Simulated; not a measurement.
Functionals compared on the clean (0001) surface of hcp Co in a 2x2 cell, ferromagnetic, in the program (plane waves, PAW). The structure was relaxed with PBE; the other rows are single points on it. Cutoff 420 eV.

Set-up: 16 atoms, 6.0 Å thick at the start (thin: gaps and levels are the slab's own); mesh 7x7x1; 0.1 eV smearing; dipole correction on; 8 atoms held, the rest relaxed; start symmetry kept, larger cells not searched; spin-polarised, no spin-orbit, no U. These notes are the PBE run's.

```
functional  work function of the top face (eV)  magnetic moment of the cell (μB)  rough cost of the single point
----------  ----------------------------------  --------------------------------  ------------------------------
PBE                                       4.97                             26.83                               –
RPBE                                      4.80                             27.02     very roughly 3 core-minutes
```

The program is a first-principles code.
